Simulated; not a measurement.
Start of a relaxation of (Ru,Co) alloy cell CoRu (hexagonal close-packed start) (started ferromagnetic), prepared with a machine-learned potential:

```xyz
16
Lattice="0.0000 -4.5301 -4.1820 0.0000 4.5374 -4.1899 5.2383 -0.0036 4.1859" Properties=species:S:1:pos:R:3 pbc="T T T"
Ru     1.3727    -0.7434    -3.2055
Ru     5.2780     1.5764     1.0651
Co     5.2176    -3.0710     1.0723
Ru     3.9039    -0.8007     0.9552
Co     2.6119     1.5129    -3.1609
Ru     2.5964    -3.0223    -3.0558
Co     1.2632     3.7909    -3.1229
Co     3.9480    -0.7152    -3.0903
Co     2.6119    -1.5092    -1.0250
Ru     1.3727     0.7470    -0.9805
Co     1.2632     0.7501    -5.2529
Ru     0.0397     2.9610    -5.2550
Co     3.9480     0.7189    -1.0956
Ru     3.9039    -3.7331    -0.9512
Ru     2.5964     3.0259    -1.1302
Co    -0.0207    -1.4591    -5.2543
```
Starting moments (μB, in the order of the record's atoms Ru Ru Co Ru Co Ru Co Co Co Ru Co Ru Co Ru Ru Co): 0.0 0.0 1.7 0.0 1.7 0.0 1.7 1.7 1.7 0.0 1.7 0.0 1.7 0.0 0.0 1.7.

Method: r2SCAN (plane waves to 500 eV, PAW). No spin–orbit coupling. Its k-point mesh 6×6×6, Fermi–Dirac width 0.05 eV.

Held fixed: nothing of the cell; free forces relaxed under 0.03 eV/Å.

What does it relax into, and how much energy is released?

The energy falls by 0.351 eV, and the end has space group C2, which the start had and the run cannot lower.

```xyz
16
Lattice="0.0000 -4.5164 -4.1390 0.0000 4.5316 -4.1554 5.2168 -0.0076 4.1472" Properties=species:S:1:pos:R:3 pbc="T T T"
Ru     1.3120    -0.7430    -3.1262
Ru     5.2314     1.5182     1.0251
Co     5.1922    -3.0733     1.0719
Ru     3.9138    -0.7817     1.0240
Co     2.6221     1.5117    -3.1299
Ru     2.6046    -3.0072    -3.0953
Co     1.2703     3.7872    -3.0899
Co     3.9376    -0.7040    -3.0509
Co     2.6221    -1.5041    -1.0173
Ru     1.3120     0.7506    -1.0209
Co     1.2703     0.7520    -5.2126
Ru     0.0146     3.0134    -5.1805
Co     3.9376     0.7116    -1.0963
Ru     3.9138    -3.7423    -1.0158
Ru     2.6046     3.0148    -1.0518
Co    -0.0246    -1.4431    -5.2109
```
Starting moments (μB, in the order of the record's atoms Ru Ru Co Ru Co Ru Co Co Co Ru Co Ru Co Ru Ru Co): 0.0 0.0 1.7 0.0 1.7 0.0 1.7 1.7 1.7 0.0 1.7 0.0 1.7 0.0 0.0 1.7.
